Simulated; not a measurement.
## Response to strain in InP

The reference is InP in the zinc blende structure (space group F-43m, No. 216; a = 5.879 Å). Axes: x, y, z lie along the cube axes.

Strains are applied to the cell and any free atomic positions relax; under biaxial strain the out-of-plane vector relaxes too; under stress the whole cell relaxes.

Calculations: PBEsol, no spin-orbit coupling, earlier PAW set.

| change | volume per atom | electron mass | band gap |
|---|---|---|---|
| base | 25.40 Å³ | 0.045 mₑ (at Γ) | 0.57 eV |
| biaxial strain −3.70 %, plane normal [001], relaxed out of plane | 24.50 Å³ | 0.069 mₑ out of plane, 0.049 mₑ in plane (at Γ) | 0.59 eV |
| isotropic strain −5.47 % | 21.45 Å³ | (withheld) | (withheld) |
| uniaxial strain ε_yy = +3.58 % | 26.31 Å³ | 0.038 mₑ along y, 0.027 mₑ across (at Γ) | 0.31 eV |
| uniaxial strain ε_zz = +0.46 % | 25.51 Å³ | 0.044 mₑ (at Γ) | 0.53 eV |
| uniaxial strain ε_zz = +1.82 % | 25.86 Å³ | 0.042 mₑ along z, 0.036 mₑ across (at Γ) | 0.44 eV |
| uniaxial strain ε_zz = +3.12 % | 26.19 Å³ | 0.039 mₑ along z, 0.030 mₑ across (at Γ) | 0.35 eV |
| uniaxial stress, 5 GPa compression along z | 24.44 Å³ | – | 0.21 eV |
| uniaxial stress, 0.5 GPa compression along x | 25.33 Å³ | 0.044 mₑ along x, 0.047 mₑ across (at Γ) | 0.54 eV |
| uniaxial stress, 3 GPa tension along z | 25.76 Å³ | 0.050 mₑ along z, 0.031 mₑ across (at Γ) | 0.36 eV |

Q: Some entries are withheld; estimate them.

A: 
- isotropic strain −5.47 %, electron mass: 1.9 mₑ along k, 0.24 mₑ across (at X)
- isotropic strain −5.47 %, band gap: 1.31 eV

Masses are band curvatures over ±0.01 Å⁻¹ around the edge. Along k means along the line from Γ to the band edge. Beyond what the load breaks, stability against distortions was not tested. A zero or small gap of InP under uniaxial stress, 5 GPa compression along z can be the functional's error rather than a property of the material.
